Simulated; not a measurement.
Output of an unnamed-code run (abridged):

```
WARN basis.ecutwfc = 930 eV, the default
WARN dft: RAYON_NUM_THREADS=1 ignored (pool sized by the plan → 1); use --threads N
O: projections on atomic orbitals take those of the free atom [He] 2s2 2p4, of charge +0.00 (hamiltonian.pseudopotentials.projection_atoms) …
Ni: projections on atomic orbitals take those of the free atom [Ne] 3s2 3p6 3d8 4s2, of charge +0.00 (hamiltonian.pseudopotentials.projection_atoms) …
Pseudopotentials: kind: paw
Pseudopotential: O, paw, valence charge 6
Pseudopotential: Ni, paw, valence charge 18
Crystal: 2 atoms, lattice volume = 16.761 Å³
Basis set: ecut = 930 eV, 1067 PW (Γ), exchange–correlation on 64×64×64 points (8 copies of the dense FFT grid, shifted against one another)
Bands: 17, of which v1, the nominal top of the filled ones, is band 12 counted from 1 (11 counted from 0)
Symmetry: 48 space group operations
Space group: Fm-3m (ITA 225), of the structure as read, at distance tolerance 2.6e-5 Å
Magnetic group: BNS 225.116 (UNI 1618), of the structure as read, at distance tolerance 2.6e-5 Å
k-points: 56 of 1331
Initial density: superposition of atomic densities (chi_scale 0.1, normalization cell, long waves kept (reshape's long-wave potential 0.00 eV rms))
Starting moments: Σ|m| = 2 μB on 1 of 2 sites
Initial wavefunctions: pseudopotential atomic-orbital guess
Eigensolver: davidson
Functional: x = pbe(κ = 0.804, μ = 0.2195149727645171), c = pbe(β = 0.06672455060314922)
SCF iter   1: F=—  HF=-6404.943639 eV  |F-HF|=—  |Δ(HF+E_count)|=         —  Δρ=3.36e-1 (↑9.85e-2 ↓3.36e-1)  dr2=2.40e1  dr2_m=2.93e0  M=0.712 μB ∫|m|=0.712 μB  β_m=0.30  ethr=3.10e-3  ⟨swp⟩=4.3  Hψ=7896  notcnv=0
all-band conjugate gradients solve this SCF's bands
preconditioner: auto → none
SCF iter   2: F=—  HF=-6402.361401 eV  |F-HF|=—  |Δ(HF+E_count)|=    2.58e0  Δρ=8.51e-2 (↑5.81e-2 ↓8.51e-2)  dr2=5.89e-1  dr2_m=3.02e-1  M=1.707 μB ∫|m|=1.709 μB  β_m=1.00  ethr=3.10e-3  ⟨swp⟩=3.0  Hψ=5034  notcnv=0  defer=73
SCF iter   3: F=—  HF=-6403.092653 eV  |F-HF|=—  |Δ(HF+E_count)|=   7.31e-1  Δρ=5.51e-2 (↑4.03e-2 ↓5.51e-2)  dr2=2.99e-1  dr2_m=9.83e-2  M=1.949 μB ∫|m|=1.955 μB  β_m=1.00  ethr=2.45e-3  ⟨swp⟩=3.0  Hψ=4536  notcnv=0  defer=62
   [... lines left out ...]
Mixer restart at iter 20: flushing history
iteration 20: the input's own smearing fills from here on; a Gaussian of 0.1 eV has filled iterations ahead of it
SCF iter  21: F=—  HF=-6404.451515 eV  |F-HF|=—  |Δ(HF+E_count)|=   1.87e-8  S|Δr|=    0.00e0  Δρ=2.52e-5 (↑2.52e-5 ↓2.39e-5)  dr2=2.29e-7  dr2_m=2.96e-8  M=2.000 μB ∫|m|=2.004 μB  β_m=0.46  ethr=1.21e-9  ⟨swp⟩=2.0  Hψ=2723  notcnv=0  defer=59
SCF iter  22: F=—  HF=-6404.451515 eV  |F-HF|=—  |Δ(HF+E_count)|=   4.51e-8  S|Δr|=    0.00e0  Δρ=1.22e-5 (↑1.22e-5 ↓9.98e-6)  dr2=3.51e-9  dr2_m=1.67e-8  M=2.000 μB ∫|m|=2.004 μB  β_m=0.57  ethr=4.17e-10  ⟨swp⟩=3.9  Hψ=7168  notcnv=0
SCF iter  23: F=-6404.451515 eV  HF=-6404.451515 eV  |F-HF|=5.41e-9  |Δ(HF+E_count)|=   1.06e-8  S|Δr|=    0.00e0  Δρ=7.99e-6 (↑3.17e-6 ↓7.99e-6)  dr2=5.92e-9  dr2_m=3.15e-9  M=2.000 μB ∫|m|=2.004 μB  ethr=1.46e-11  ⟨swp⟩=3.1  Hψ=5045  notcnv=0
SCF 1 converged in 23 iterations: F = -6404.451515 eV  dr2 = 5.92e-9
Stability not checked (fill_not_monotonic)
SCF converged after 23 iterations
Magnetization: 2.0000 μB (13.0000 up, 11.0000 down)
Absolute magnetization: 2.0047 μB (∫|ρ↑−ρ↓|, with the PAW one-centre terms)
Spin contamination: 0.0015 ħ² per cell (⟨S²⟩ above its minimum at these occupations)
Per-site moments (μB) at R_I (Å): [(0.218657456349569, 0.8378774250000001), (1.7024263783210942, 0.8378774250000001)]
Free energy (F): -6404.451515 eV
Harris-Foulkes:  -6404.451515 eV  (|F-HF|=5.41e-9)
Internal energy: -6404.451515 eV  (E = F + TS)
E sigma→0 (E₀):  -6404.451515 eV
Fermi energy:    16.989749 eV
Step filling:    the computed levels leave a gap of 2.0450 eV = 20.4 smearing widths
--- Per-component energies (eV) ---
  E_band       = -311.942845
  E_kinetic    = 937.013881
  E_local      = -4281.518526  (includes V_loc(G=0)·N_el)
  E_nonlocal   = 636.750955
  E_hartree    = 1421.898647
  E_xc         = -250.893182
  E_vxc        = -325.553624  (∫ρ·V_xc dr)
  E_hubbard    = 0.815743  (on-site DFT+U / exact-exchange correction)
  E_vhub       = -23.983825  (the Hubbard potential's part of the band-sum identity)
  E_paw        = -1526.095684  (= ΣΔE_a)
  E_vpaw       = -98.443187  (= ΣTr[D̂ρ^β])
  E_aug_tail   = -0.000040  (compensation charges beyond the density's cutoff)
  E_ewald      = -3342.423309
  E_smearing   = 0.000000  (= −TS)
  E_closure    = -0.000000  (closes the sum)
  Σ components = -6404.451515   (vs F -6404.451515, Δ=0.00e0)
--- Forces (eV/Å), atoms counted from 1 ---
  atom   1  O     -0.00000000     0.00000000    -0.00000000
  atom   2  Ni     0.00000000    -0.00000000     0.00000000
  max |Σ_I F_I| component: 2.65e-28 eV/Å
--- Stress (GPa, compression-positive) ---
       37.174140      -0.000000      -0.000000
        0.000000      37.174140      -0.000000
        0.000000       0.000000      37.174140
  P = ⅓ Tr σ = 37.1741 GPa (371.741 kbar)
  The stress holds the Pulay correction. Without it, at fixed plane waves, as pw.x and ABINIT print it: P = 37.1441 GPa
--- Band table (eV; the first three rows and the last of 112) ---
  k-point 0 ↑: bands = ["-88.7398", "-49.0971", "-49.0971", "-49.0971", "-4.2149", "9.3839", "9.3839", "10.0612", "10.0612", "10.0612", "13.7446", "13.7446", "13.7446", "18.6760", "34.5677", "35.9048", "35.9048"]
  k-point 1 ↑: bands = ["-88.7394", "-49.1006", "-49.0976", "-49.0976", "-4.1014", "9.2267", "9.2267", "9.9211", "10.0948", "10.0948", "13.2843", "13.9671", "13.9671", "19.2922", "32.7979", "35.6519", "35.6519"]
  k-point 2 ↑: bands = ["-88.7386", "-49.1097", "-49.0989", "-49.0989", "-3.7817", "8.8287", "8.8287", "9.3962", "10.2350", "10.2350", "12.5765", "14.4968", "14.4968", "20.5506", "30.5448", "34.5431", "34.5431"]
  k-point 55 ↓: bands = ["-86.4934", "-46.9426", "-46.9402", "-46.9268", "-1.7822", "9.3191", "9.3641", "11.5435", "12.1943", "12.9086", "12.9792", "18.9144", "19.4465", "26.3751", "27.8237", "28.0645", "31.5201"]
Occupation matrices written to occupation_matrices
```

The structure:

```
CELL_PARAMETERS angstrom
      0.00000     2.03122     2.03122
      2.03122     0.00000     2.03122
      2.03122     2.03122     0.00000
ATOMIC_POSITIONS crystal
  O  0.00000 0.00000 0.00000
  Ni 0.50000 0.50000 0.50000
```
Moments meant for the start (each program seeds them in its own way; μB, in the order of the atoms O Ni): 0.0 2.0.

Question: Reconstruct the input of this run.

Answer: Other spellings and defaults could give the same log, and not every line can be read from it. The input that was run (DFT, PBE+U, plane waves, harder PAW files (source: dft)):

Unnamed-code input:
```yaml
# NiO
crystal:
  lattice:
    - [0.000000, 2.031218, 2.031218]
    - [2.031218, 0.000000, 2.031218]
    - [2.031218, 2.031218, 0.000000]
  atoms:
    - { symbol: O, position: [0.000000, 0.000000, 0.000000] }
    - { symbol: Ni, position: [0.500000, 0.500000, 0.500000], spin: 2.0 }
kpoints:
  mp_grid:
    grid: [11, 11, 11]
hamiltonian:
  xc: pbe
  pseudopotentials:
    kind: paw
    source: dft
  hubbard:
    sites:
      - { species: Ni, l: d, u_eff: 6.2 }
magnetization:
  spin_polarized: true
scf:
  occupations:
    method: cold
    width: 0.1
output:
  forces: true
  eigenvalues: true
  stress: true
```

The starting cell was generated: these elements placed on a structure prototype, without a prior relaxation; it need not be a known phase or ordering of this composition. Its lattice was rescaled by a random factor within 2.5 % of one. With one magnetic atom in the cell only a parallel order is possible. With U or open f shells several self-consistent states can exist. With a pressure of about 37 GPa the cell is away from its equilibrium volume at this level. The unnamed code's pressure includes its estimate of the finite-basis (Pulay) stress.

The unnamed code is an electronic-structure program.
